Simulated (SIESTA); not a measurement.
## SIESTA run on CsPdF3 (Pm-3m, 5 atoms in the cell): self-consistent single point

Level of theory: GGA PBEsol, numerical atomic orbitals DZP, PseudoDojo PBEsol standard norm-conserving potentials (rewritten from UPF to PSML) (SIESTA 5.4.2).

Input as run:

```
# files in the folder: Cs.psml Pd.psml F.psml (PseudoDojo PBEsol standard)
SystemName  CsPdF3
SystemLabel siesta

NumberOfAtoms                5
NumberOfSpecies              3
%block ChemicalSpeciesLabel
  1 55 Cs
  2 46 Pd
  3 9 F
%endblock ChemicalSpeciesLabel
LatticeConstant              4.414260 Ang
%block LatticeVectors
     1.000000000    0.000000000    0.000000000
     0.000000000    1.000000000    0.000000000
     0.000000000    0.000000000    1.000000000
%endblock LatticeVectors
AtomicCoordinatesFormat      ScaledCartesian
%block AtomicCoordinatesAndAtomicSpecies
     0.500000000    0.500000000    0.500000000  1
     0.000000000    0.000000000    0.000000000  2
     0.500000000    0.000000000    0.000000000  3
     0.000000000    0.500000000    0.000000000  3
     0.000000000    0.000000000    0.500000000  3
%endblock AtomicCoordinatesAndAtomicSpecies

XC.functional                GGA
XC.authors                   PBEsol
PAO.BasisSize                DZP
PAO.EnergyShift              0.01 Ry
MeshCutoff                   400 Ry
%block kgrid.MonkhorstPack
    6   0   0  0.0
    0   6   0  0.0
    0   0   6  0.0
%endblock kgrid.MonkhorstPack
OccupationFunction           FD
ElectronicTemperature        1578.21 K

MaxSCFIterations             150
SCF.Mixer.Method             Pulay
SCF.Mixer.Weight             0.1
SCF.Mixer.History            6
SCF.DM.Tolerance             1.0E-04
Diag.ParallelOverK           true
WriteForces                  true
```

The program printed (abridged):

```
reinit: Reading from file input.fdf

reinit: System Name: CsPdF3
reinit: System Label: siesta

coor:   Atomic-coordinates input format  =     Cartesian coordinates
coor:                                          (in units of alat)

siesta: Atomic coordinates (Bohr) and species
siesta:      4.17087   4.17087   4.17087  1        1
siesta:      0.00000   0.00000   0.00000  2        2
siesta:      4.17087   0.00000   0.00000  3        3
siesta:      0.00000   4.17087   0.00000  3        4
siesta:      0.00000   0.00000   4.17087  3        5

siesta: System type = bulk

initatomlists: Number of atoms, orbitals, and projectors:      5    67    75

siesta: ******************** Simulation parameters ****************************
redata: Spin configuration                          = none
redata: Time-Reversal Symmetry                      = T
redata: Number of Atomic Species                    =        3
redata: Mesh Cutoff                                 =   400.0000 Ry
redata: Net charge of the system                    =     0.0000 |e|
redata: Min. number of SCF Iter                     =        0
redata: Max. number of SCF Iter                     =      150
redata: SCF convergence failure will abort job
redata: SCF mix quantity                            = Hamiltonian
redata: Mix DM or H after convergence               =   F
redata: Recompute H after scf cycle                 =   F
redata: Mix DM in first SCF step                    =   T
redata: No kicks to SCF
redata: DM Mixing Weight for Kicks                  =     0.5000
redata: Require Harris convergence for SCF          =   F
redata: Harris energy tolerance for SCF             =     0.000100 eV
redata: Require DM convergence for SCF              =   T
redata: DM tolerance for SCF                        =     0.000100
redata: Require EDM convergence for SCF             =   F
redata: EDM tolerance for SCF                       =     0.001000 eV
redata: Require H convergence for SCF               =   T
redata: Hamiltonian tolerance for SCF               =     0.001000 eV
redata: Require (free) Energy convergence for SCF   =   F
redata: (free) Energy tolerance for SCF             =     0.000100 eV
redata: Using DFT-D3 dispersion                     =   F
redata: Using Saved Data (generic)                  =   F
redata: Method of Calculation                       = Diagonalization
redata: Electronic Temperature                      =  1578.2100 K
redata: Number of TDED substeps                     =        3
redata: Dynamics option                             = Single-point calculation
redata: Save all siesta data in one NC              =   F
redata: ***********************************************************************

%block SCF.Mixers
  Pulay
%endblock SCF.Mixers

%block SCF.Mixer.Pulay
  # Mixing method
  method pulay
  variant stable

  # Mixing options
  weight 0.1000
  weight.linear 0.1000
  history 6
%endblock SCF.Mixer.Pulay

DM_history_depth set to one: no extrapolation allowed by default for geometry relaxation
Size of DM history Fstack: 1
Total number of electrons:    48.000000
Total ionic charge:    48.000000

* ProcessorY, Blocksize:    1  64

* Orbital distribution balance (max,min):    67    67

k-point displ. along   1 input, could be:     0.00    0.50
k-point displ. along   2 input, could be:     0.00    0.50
k-point displ. along   3 input, could be:     0.00    0.50
 Kpoints in:          144 . Kpoints trimmed:          132

siesta: k-grid: Number of k-points = 132
siesta: k-points from Monkhorst-Pack grid
siesta: k-cutoff (effective) =    13.243 Ang
siesta: k-point supercell and displacements
siesta: k-grid:     6     0     0      0.000
siesta: k-grid:     0     6     0      0.000
siesta: k-grid:     0     0     6      0.000

diag: Algorithm                                     = D&C
diag: Parallel over k                               =   F
diag: Use parallel 2D distribution                  =   F
diag: Parallel block-size                           = 64
diag: Parallel distribution                         =     1 x     1
diag: Used triangular part                          = Lower
diag: Absolute tolerance                            =  0.100E-15
diag: Orthogonalization factor                      =  0.100E-05
diag: Memory factor                                 =  1.0000

superc: Internal auxiliary supercell:     5 x     5 x     5  =     125
superc: Number of atoms, orbitals, and projectors:    625   8375   9375

                        Single-point calculation

superc: Internal auxiliary supercell:     5 x     5 x     5  =     125
superc: Number of atoms, orbitals, and projectors:    625   8375   9375

outcell: Unit cell vectors (Ang):
        4.414260    0.000000    0.000000
        0.000000    4.414260    0.000000
        0.000000    0.000000    4.414260

outcell: Cell vector modules (Ang)   :    4.414260    4.414260    4.414260
outcell: Cell angles (23,13,12) (deg):     90.0000     90.0000     90.0000
outcell: Cell volume (Ang**3)        :     86.0149
new_DM -- step:     1
Initializing Density Matrix...

Attempting to read DM from file... Failed...
DM filled with atomic data:

InitMesh: MESH = 54 x 54 x 54 = 157464
InitMesh: Mesh cutoff (required, used) =   400.000   413.594 Ry

stepf: Fermi-Dirac step function

        iscf     Eharris(eV)        E_KS(eV)     FreeEng(eV)     dDmax    Ef(eV) dHmax(eV)
   scf:    1    -6306.174848    -6306.908930    -6307.019577  0.937856 -5.165418  6.609287
   scf:    2    -6308.802591    -6307.924720    -6308.028185  0.091575 -5.535968  4.469787
   scf:    3    -6308.926263    -6308.789135    -6308.880277  0.178030 -6.258317  0.937393
   scf:    4    -6308.527541    -6308.724825    -6308.823186  0.054845 -6.096221  1.475098
   scf:    5    -6308.686179    -6308.800461    -6308.896132  0.084697 -6.450561  0.981102
   scf:    6    -6308.836339    -6308.833798    -6308.932820  0.035817 -6.327063  0.086657
   scf:    7    -6308.828187    -6308.831419    -6308.930828  0.005358 -6.307568  0.250146
   scf:    8    -6308.835085    -6308.834008    -6308.933061  0.007538 -6.344872  0.010453
   scf:    9    -6308.833915    -6308.833973    -6308.933016  0.001066 -6.344556  0.025061
   scf:   10    -6308.834055    -6308.834033    -6308.933064  0.000905 -6.346147  0.001898
   scf:   11    -6308.834026    -6308.834030    -6308.933065  0.000069 -6.345867  0.000048

SCF Convergence by DM+H criterion
max |DM_out - DM_in|         :     0.0000690418
max |H_out - H_in|      (eV) :     0.0000475644
SCF cycle converged after 11 iterations

Using DM_out to compute the final energy and forces

siesta: E_KS(eV) =            -6308.8340

siesta: E_KS - E_eggbox =     -6308.8340

siesta: Atomic forces (eV/Ang):
     1   -0.000000   -0.000000   -0.000000
     2    0.000000   -0.000000   -0.000000
     3   -0.000000    0.000000    0.000000
     4    0.000000   -0.000000    0.000000
     5    0.000000    0.000000   -0.000000
   Tot    0.000000   -0.000000    0.000000
   Max    0.000000
   Res    0.000000    sqrt( Sum f_i^2 / 3N )
   Max    0.000000    constrained

Stress tensor Voigt[x,y,z,yz,xz,xy] (kbar):       48.35       48.35       48.35        0.00       -0.00       -0.00
(Free)E + p*V (eV/cell)    -6311.5289
Target enthalpy (eV/cell)    -6308.9331

siesta: Program's energy decomposition (eV):
siesta: Ebs     =     -1060.901278
siesta: Eions   =      9196.450540
siesta: Ena     =      1446.876866
siesta: Ekin    =      2695.492969
siesta: Enl     =       -95.020077
siesta: Eso     =         0.000000
siesta: Edftu   =         0.000000
siesta: DEna    =        23.263108
siesta: DUscf   =         1.276999
siesta: DUext   =         0.000000
siesta: Ex      =     -1103.777821
siesta: Ec      =       -80.495534
siesta: Exc     =     -1184.273355
siesta: Eharris =     -6308.834026
siesta: Etot    =     -6308.834030
siesta: FreeEng =     -6308.933065

siesta: Stress tensor (static) (eV/Ang**3):
siesta:     0.030179   -0.000000    0.000000
siesta:    -0.000000    0.030179    0.000000
siesta:    -0.000000    0.000000    0.030179

siesta: Cell volume =         86.014908 Ang**3

siesta: Pressure (static):
siesta:                Solid            Molecule  Units
siesta:          -0.00032870         -0.00032870  Ry/Bohr**3
siesta:          -0.03017944         -0.03017944  eV/Ang**3
siesta:         -48.35279005        -48.35279005  kBar
```

The run converged in 11 iterations.

The starting cell comes from a database of computed structures (which also holds hypothetical and non-ambient phases and stackings), without a prior relaxation at this level. Spin polarisation is off, though octahedral Pd²⁺ (d⁸) can carry a moment: the energy and pressure are those of the non-magnetic state, which need not be the ground state. Values carry the incompleteness of an atom-centred basis. With a pressure of about -5 GPa the cell is away from its equilibrium volume at this level.
